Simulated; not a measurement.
# LiCl, pressure series

The reference is LiCl in the rock salt structure (space group Fm-3m, No. 225; a = 5.0642 Å).

Cell and atoms are relaxed at each pressure.

Calculations: PBEsol (PAW, without spin-orbit coupling).

```csv
variant,lattice parameter a,band gap,electron mass,gap character
base,5.064 Å,6.35 eV,0.46 mₑ (at Γ),direct at Γ
pressure −2 GPa,5.176 Å,5.97 eV,0.46 mₑ (at Γ),direct at Γ
pressure −1 GPa,5.115 Å,6.17 eV,0.46 mₑ (at Γ),direct at Γ
pressure 0.3 GPa,5.050 Å,6.40 eV,0.46 mₑ (at Γ),direct at Γ
pressure 0.7 GPa,5.032 Å,6.46 eV,0.46 mₑ (at Γ),direct at Γ
pressure 1.5 GPa,4.998 Å,6.59 eV,0.47 mₑ (at Γ),direct at Γ
pressure 3 GPa,4.943 Å,6.63 eV,"1.1 mₑ along k, 0.32 mₑ across (at L)","indirect, Γ → L"
pressure 5 GPa,4.879 Å,6.66 eV,"1.1 mₑ along k, 0.31 mₑ across (at L)","indirect, K–Γ (78 % along) → L"
pressure 7.5 GPa,4.812 Å,6.69 eV,"1.1 mₑ along k, 0.30 mₑ across (at L)","indirect, K–Γ (78 % along) → L"
pressure 10 GPa,4.755 Å,6.71 eV,"1.0 mₑ along k, 0.30 mₑ across (at L)","indirect, K–Γ (79 % along) → L"
```

Load acts through the strain it causes; cell and atoms are relaxed under it. Effective masses come from finite differences of ±0.01 Å⁻¹. Along k means along the line from Γ to the band edge. Whether these cells are dynamically stable was not tested. No other phases were tried under pressure.
